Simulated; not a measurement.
Structure of amorphous Hf10Si10O38 on rock-salt TiN (001) (periodic cell): The frame is taken from a snapshot of dynamics held at 1440 K (mean kinetic temperature of the stretch 1440 K), run with the CHGNet potential and a short-range wall. O and N atoms were pushed apart under 1.9 Å during the dynamics, to hinder bonds among them. The film was packed at a set density and make-up, and crystal atoms are held in the hot stages. The stretch lasted under a few ps.

```
Hf5Ti18N18O19Si5
1.0
    9.00904     0.00000     0.00000
    0.00000     9.00904     0.00000
    0.00000     0.00000    19.05341
N Ti Hf Si O
36 36 10 10 38
Direct
  0.00282   0.06892   0.00136
  0.96434   0.36807   0.02270
  0.96814   0.70679   0.02200
  0.34882   0.03009   0.96327
  0.33382   0.37274   0.00076
  0.32142   0.71274   0.01324
  0.66657   0.04340   0.01408
  0.63791   0.35764   0.99714
  0.64006   0.72200   0.00374
  0.18841   0.22018   0.12069
  0.14793   0.54038   0.11924
  0.13297   0.88344   0.11884
  0.50894   0.24094   0.11906
  0.49966   0.56794   0.12047
  0.50536   0.89415   0.11916
  0.82367   0.20777   0.12041
  0.82343   0.55730   0.13978
  0.80648   0.88502   0.12476
  0.99302   0.06922   0.21209
  0.99472   0.36554   0.24114
  0.01390   0.71077   0.24059
  0.31852   0.04406   0.22877
  0.32017   0.35380   0.23169
  0.31627   0.72125   0.23620
  0.63768   0.04809   0.24562
  0.65968   0.37855   0.23552
  0.65709   0.73061   0.23284
  0.15349   0.19076   0.35360
  0.15444   0.51225   0.35773
  0.16043   0.90156   0.34939
  0.50017   0.23426   0.34177
  0.47918   0.56271   0.34870
  0.47802   0.86072   0.35148
  0.83392   0.22197   0.35895
  0.84833   0.56428   0.34570
  0.84570   0.88641   0.36000
  0.14707   0.22586   0.01211
  0.13269   0.55815   0.02326
  0.15732   0.92627   0.00707
  0.48583   0.21641   0.01383
  0.48995   0.52499   0.00247
  0.47759   0.88714   0.00515
  0.82236   0.21691   0.00548
  0.81834   0.53427   0.98802
  0.79057   0.87685   0.00066
  0.96161   0.02287   0.11206
  0.98758   0.36533   0.12678
  0.95607   0.73051   0.12782
  0.30797   0.03301   0.12702
  0.33955   0.38965   0.12683
  0.32073   0.71319   0.12175
  0.65575   0.04683   0.12302
  0.65559   0.39987   0.13231
  0.64170   0.72724   0.12733
  0.14820   0.19575   0.22730
  0.17274   0.53014   0.24062
  0.15564   0.86112   0.23387
  0.47557   0.18899   0.23390
  0.47630   0.55628   0.23313
  0.47552   0.88749   0.23525
  0.81160   0.21360   0.23676
  0.85250   0.56732   0.24512
  0.82710   0.87819   0.23855
  0.00958   0.03311   0.33823
  0.98408   0.36234   0.35684
  0.03155   0.70109   0.35348
  0.31576   0.02117   0.37177
  0.30736   0.34519   0.36432
  0.30356   0.72054   0.36593
  0.62612   0.04831   0.34885
  0.65431   0.43425   0.34468
  0.65199   0.72642   0.34452
  0.84589   0.73513   0.49571
  0.23084   0.88928   0.53663
  0.75498   0.54860   0.71162
  0.26390   0.71955   0.89004
  0.64373   0.34796   0.86219
  0.87317   0.17636   0.69490
  0.32027   0.88514   0.72177
  0.02374   0.36743   0.85008
  0.28710   0.28222   0.54400
  0.47938   0.54685   0.47915
  0.40265   0.57425   0.63944
  0.49609   0.16673   0.66892
  0.64815   0.73548   0.86226
  0.34083   0.40958   0.77447
  0.04963   0.76459   0.75812
  0.77876   0.23781   0.45260
  0.92947   0.42496   0.57073
  0.32826   0.11042   0.88265
  0.93033   0.90640   0.83607
  0.89286   0.98915   0.55788
  0.78805   0.33683   0.77595
  0.24697   0.71897   0.78611
  0.80217   0.85582   0.58620
  0.82737   0.40776   0.63831
  0.84425   0.25425   0.90795
  0.50052   0.29227   0.73966
  0.71376   0.73129   0.77967
  0.77496   0.87648   0.87651
  0.92021   0.05116   0.79755
  0.98149   0.59436   0.73389
  0.33116   0.08956   0.67138
  0.57887   0.60008   0.66221
  0.48476   0.20318   0.90211
  0.31874   0.04551   0.47538
  0.88773   0.30245   0.51120
  0.43998   0.49292   0.83377
  0.33842   0.75856   0.62053
  0.08263   0.90275   0.88770
  0.98255   0.07715   0.61209
  0.97937   0.56962   0.53807
  0.35858   0.52145   0.56135
  0.63897   0.69742   0.46804
  0.48935   0.78014   0.88596
  0.09734   0.33489   0.58359
  0.34670   0.00507   0.80877
  0.01335   0.89437   0.50978
  0.80555   0.07411   0.49314
  0.31826   0.39244   0.45840
  0.17229   0.33454   0.77793
  0.11778   0.55425   0.88109
  0.46175   0.25438   0.59546
  0.24682   0.70744   0.45922
  0.66805   0.08393   0.67480
  0.31944   0.51304   0.70443
  0.72402   0.55981   0.87368
  0.12057   0.80995   0.67829
  0.63646   0.34768   0.45631
  0.17383   0.21483   0.89533
```

These are PBE, scalar-relativistic without spin-orbit coupling (plane waves to 420 eV, PAW) values and carry that method's errors. Sampling: a 2×2×1 Γ-centred mesh; Fermi-Dirac width 0.1 eV; no spin polarisation.

**Question.** What static pressure (without the ions' kinetic part) does the frame have on this sampling and cutoff?

**Answer.** 1.46 GPa

**Question.** Which atoms bear the largest forces, and how large is the r.m.s. force component?

**Answer.** O101 (8.27 eV/Å along [-0.09, 0.76, -0.64]), Si89 (6.27 eV/Å along [0.57, -0.81, -0.14]), O112 (5.57 eV/Å along [-0.19, 0.93, -0.31]), Si85 (5.36 eV/Å along [0.84, -0.16, -0.52]), Hf75 (5.25 eV/Å along [0.31, 0.29, 0.90]), Si87 (5.23 eV/Å along [0.12, -0.80, -0.59]), N19 (5.10 eV/Å along [-0.40, -0.61, 0.68]), Si83 (5.00 eV/Å along [0.23, 0.96, -0.15]). The r.m.s. component is 1.63 eV/Å.
